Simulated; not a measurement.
A geometry from early in the relaxation of the (110) surface of bcc Ta in its 1x1 cell, outermost plane spacing 2.35 Å in the ideal cut.

```yaml
crystal:
  lattice:
    - [2.87436, 0.00000, 0.00000]
    - [-0.95812, 2.70998, 0.00000]
    - [0.00000, 0.00000, 28.00000]
  atoms:
    - { symbol: Ta, position: [0.50000, 0.50000, 0.29045] }
    - { symbol: Ta, position: [0.00000, 0.00000, 0.37427] }
    - { symbol: Ta, position: [0.50000, 0.50000, 0.45809] }
    - { symbol: Ta, position: [0.00000, 0.00000, 0.54191] }
    - { symbol: Ta, position: [0.50000, 0.50000, 0.62573] }
    - { symbol: Ta, position: [0.00000, 0.00000, 0.70955] }
```

Slab: 6 atoms, 11.7 Å thick at the start; k 14x14x1, smearing 0.1 eV, dipole-corrected; one frame; start symmetry kept, larger cells not searched; no spin, no spin-orbit, no U.

### Question
Which of the free atoms feel forces over three tenths of the largest in PBE, and what are they?

### Answer


| atom | Fx (eV/Å) | Fy | Fz |
|---|---|---|---|
| Ta1 | 0.00 | 0.00 | 0.48 |
| Ta6 | 0.00 | 0.00 | -0.48 |
| Ta2 | 0.00 | 0.00 | -0.42 |
| Ta5 | 0.00 | 0.00 | 0.42 |
